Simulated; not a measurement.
Cell and atoms of amorphous gallium oxide (Ga24O35):

```
Ga24O35
1.0
    9.14477     0.00000     0.00000
    0.00000     9.14477     0.00000
    0.00000     0.00000     9.14477
Ga O
24 35
Direct
  0.71305   0.88454   0.87185
  0.87660   0.33164   0.19754
  0.01543   0.96299   0.67509
  0.98306   0.04429   0.02846
  0.47348   0.16766   0.54668
  0.32461   0.05556   0.13768
  0.24228   0.15974   0.79931
  0.17330   0.75829   0.96605
  0.51714   0.57756   0.90288
  0.86657   0.66172   0.03389
  0.35167   0.85384   0.67636
  0.31232   0.49031   0.62296
  0.22743   0.29418   0.33434
  0.67061   0.03934   0.23307
  0.67604   0.89355   0.55331
  0.71583   0.59828   0.35415
  0.02701   0.03541   0.37592
  0.68721   0.41441   0.67178
  0.40734   0.72924   0.20307
  0.15683   0.69624   0.44135
  0.56649   0.19542   0.90432
  0.52712   0.38006   0.18113
  0.03371   0.39838   0.87881
  0.96707   0.36281   0.53807
  0.55008   0.86594   0.71938
  0.89900   0.85705   0.98406
  0.11600   0.51908   0.54657
  0.21549   0.08889   0.31902
  0.33914   0.69703   0.54428
  0.59815   0.22903   0.70325
  0.36704   0.33634   0.48496
  0.76677   0.44879   0.48570
  0.02985   0.34588   0.33479
  0.48194   0.92720   0.19300
  0.04844   0.86395   0.48824
  0.88523   0.39584   0.73509
  0.72180   0.79205   0.38790
  0.05263   0.09460   0.83072
  0.83318   0.54000   0.19303
  0.68375   0.25772   0.23107
  0.37134   0.68591   0.99508
  0.88776   0.05060   0.22556
  0.51055   0.52217   0.70716
  0.16453   0.94037   0.07073
  0.35182   0.28153   0.17443
  0.21542   0.69089   0.25018
  0.82075   0.90958   0.69610
  0.21937   0.36511   0.78555
  0.52961   0.56862   0.26211
  0.32065   0.05943   0.63375
  0.68662   0.05539   0.99078
  0.98728   0.14682   0.54472
  0.57096   0.39103   0.97917
  0.60677   0.05560   0.44317
  0.17315   0.82609   0.77108
  0.38269   0.11096   0.93753
  0.68868   0.68362   0.93081
  0.04409   0.58959   0.96018
  0.97633   0.26890   0.03243
```

Method: PBE, scalar-relativistic without spin-orbit coupling (plane waves to 420 eV, PAW). Neutral PBE cell, which sets geometry, pressure and energy: sampling: a 2×2×2 Γ-centred mesh; Fermi-Dirac width 0.02 eV; no spin polarisation. The usual formal charges leave 2 electrons over, so the level spacing at the Fermi energy parts defect or band states and needn't be the band gap.

Preparation: random packing, a CHGNet melt and quench, and a DFT relaxation. O atoms were pushed apart under 1.9 Å during the dynamics, to hinder bonds among them. The hot cell started wider than the set density and was brought back towards it in steps. It is the lowest in DFT energy of 2 quenches. It is a model cell: composition and starting density were chosen by hand, and all elements were melted together. No dispersion term was used. Its density started from a set value of 4.74 and ended at 4.85 g/cm³. The simulated quench (nominally 88 K/ps over its main leg) is rapid and tends to freeze in more defects than a deposited or slowly cooled glass has. One small periodic cell is one sample of the glass; other quenches scatter about these values. The volume was free in the relaxation, at fixed shape.

Give the pressure, the energy against reference phases and the spacing of the highest filled and lowest empty levels.


- Pressure on a 2×2×2 Γ-centred mesh: 1.5 kbar
- Largest force and stress component on that mesh (the relaxation ran on the zone centre alone): 0.15 eV/Å and 3.3 GPa
- Energy relative to beta Ga2O3 + alpha gallium (lowest mix at this level among the phases computed, not always the ambient ones): 0.127 eV/atom
- Level spacing at the Fermi energy on a 2×2×2 Γ-centred mesh (PBE): within the smearing (under twice its width)

At PBE and the zone centre, how localised are the states just below and above the Fermi level (participation number: the atoms over which a state spreads)?

The highest filled state is spread over 54.2 atoms' worth, largest on Ga14, with weights by element (charge in smoothed Voronoi cells) O 0.51, Ga 0.49. The lowest empty state is spread over 23.4 atoms' worth, largest on Ga14, with weights by element (charge in smoothed Voronoi cells) O 0.53, Ga 0.47.

The spare electrons fill defect levels or the bottom of the conduction band, and on the 2×2×2 mesh the levels at the Fermi energy are partly filled. At the zone centre alone, the highest filled and lowest empty levels lie 2.4 eV apart and none is partly filled, so that spacing is no sign of an insulator.

Bonds are counted up to Ga-Ga 2.68 Å, Ga-O 2.32 Å, O-O 1.58 Å. Two cations that share two anions don't count as bonded, nor two that share one unless they lie closer than Ga-Ga 2.61 Å.
